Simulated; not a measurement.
## PbTe: response to strain

Consider PbTe in the rock salt structure (space group Fm-3m, No. 225; a = 6.534 Å). Axes: x, y, z lie along the cube axes.

Strains are applied to the cell and any free atomic positions relax.

The values are results of r2SCAN, without spin-orbit coupling, not measurements.

Candidates:
(a) tensor shear ε_xy = +2.00 %
(b) tensor shear ε_xy = +0.57 %
(c) tensor shear ε_xy = +1.43 %

Notes on the quantities. energy relative to the base: free energy F.

Question: Order them by energy relative to the base, highest first.

Answer: (a) tensor shear ε_xy = +2.00 % (+2.7 meV/atom), (c) tensor shear ε_xy = +1.43 % (+1.4 meV/atom), (b) tensor shear ε_xy = +0.57 % (+0.2 meV/atom)

No phonon test of stability was made.
